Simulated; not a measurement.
# A computed series for SrCl2: response to strain

The reference is SrCl2 in the fluorite structure (space group Fm-3m, No. 225; a = 6.908 Å). Axes: x, y, z lie along the cube axes.

Strains are applied to the cell and any free atomic positions relax.

The values are results of DFT with PBEsol, PAW potentials and a 420 eV plane-wave cutoff, no spin-orbit coupling, not measurements.

| uniaxial strain ε_zz (%) | band gap (eV) |
|---|---|
| 0 | 5.25 |
| 0.5 | 5.22 |
| 1 | 5.19 |
| 1.5 | 5.16 |
| 2 | ? |
| 2.5 | 5.09 |
| 3 | 5.05 |

Q: Fit E_g = E₀ + Dε (ε in %) to the rows shown and predict the withheld row.

A: Least squares on the printed values gives E₀ = 5.25 eV, D = -66.3 meV per % of strain (largest residual 0.01 eV); this predicts 5.12 eV, and the run gives 5.12 eV, in agreement.

Gaps are read on the SCF mesh and a high-symmetry path. No phonon test of stability was made.
